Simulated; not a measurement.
Start from Cu3N (space group Pm-3m, No. 221; a = 3.765 Å).

The other end (x = 1) is Ga3N (space group Pm-3m, No. 221; a hypothetical phase, not in the database extracts checked): 19.65 Å³/atom, gap zero; this end may not be an ambient phase.

Computed with PBEsol, no SOC.

For the base:

* **Band gap**: zero

It is then changed as follows: a fraction x = 0.333 of the Cu sites is given to Ga, ordered in a cell of 8 atoms (starting symmetry Pmm2) and fully relaxed.

Starting cell:

```xyz
8
Lattice="-3.9531 0.0000 0.0000 0.0000 -3.9531 0.0000 0.0000 0.0000 7.9062" Properties=species:S:1:pos:R:3 pbc="T T T"
N      0.0000     0.0000     0.0000
N      0.0000     0.0000     3.9531
Cu    -1.9766     0.0000     0.0000
Cu    -1.9766     0.0000     3.9531
Cu     0.0000     0.0000     1.9766
Ga     0.0000     0.0000     5.9297
Ga     0.0000    -1.9766     0.0000
Cu     0.0000    -1.9766     3.9531
```

What does the calculation give for the mixing energy, band gap and deviation of the volume from the linear after the change?

The mixing energy amounts to -0.13 eV/atom (to 0.01 eV only: unlike meshes or grids) (against an end that may be hypothetical); the band gap remains zero; the deviation of the volume from the linear (Vegard-type) interpolation amounts to -1.7 %.

These are small ordered cells, not random alloys; other orderings at the same x differ. No phonon test of stability was made. The final runs are not spin-polarised. Under x(Ga) = 0.333, 8 atoms, Pmm2 the cell changed shape so far that it is another structure. Gaps under 0.05 eV, about the width of the smearing, are given as zero. A zero or small gap of GaCu2N and Cu3N can be the functional's error rather than a property of the material.
